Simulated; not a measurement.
Base system: CsSnI3 in the cubic perovskite structure (space group Pm-3m, No. 221; a = 6.271 Å). Axes: x, y, z lie along the cube axes.

Method: PBE, spin-orbit coupling left out.

Strains are applied to the cell and any free atomic positions relax; under biaxial strain the out-of-plane vector relaxes too.

One change was made to it. Results:

| quantity | base | after |
|---|---|---|
| band gap | 0.45 eV | 0.29 eV |
| energy relative to the base (free energy F) | 0 meV/atom | +2.5 meV/atom |

Q: Name the change that was made.
(A) biaxial strain −3.00 %, plane normal [001], relaxed out of plane
(B) biaxial strain −2.40 %, plane normal [001], relaxed out of plane
(C) biaxial strain −0.60 %, plane normal [001], relaxed out of plane
(D) biaxial strain −1.20 %, plane normal [001], relaxed out of plane
(E) biaxial strain −1.80 %, plane normal [001], relaxed out of plane

A: D, biaxial strain −1.20 %, plane normal [001], relaxed out of plane. For comparison, the band gap in the other runs: biaxial strain −0.60 %, plane normal [001], relaxed out of plane gives 0.37 eV; biaxial strain −2.40 %, plane normal [001], relaxed out of plane gives 0.12 eV; biaxial strain −1.80 %, plane normal [001], relaxed out of plane gives 0.21 eV; biaxial strain −3.00 %, plane normal [001], relaxed out of plane gives zero.

Spin-orbit coupling, missing from the scalar runs, can matter with I. Stability against distortions was not tested. The final runs are not spin-polarised. Many cubic perovskites are stable only at high temperature; tilts and polar distortions were not tested. Gaps under 0.05 eV, about the width of the smearing, are given as zero. The zero or small gap of CsSnI3 under biaxial strain −1.20 %, plane normal [001], relaxed out of plane, CsSnI3 under biaxial strain −2.40 %, plane normal [001], relaxed out of plane, CsSnI3 under biaxial strain −1.80 %, plane normal [001], relaxed out of plane and CsSnI3 under biaxial strain −3.00 %, plane normal [001], relaxed out of plane can change with the level of theory.
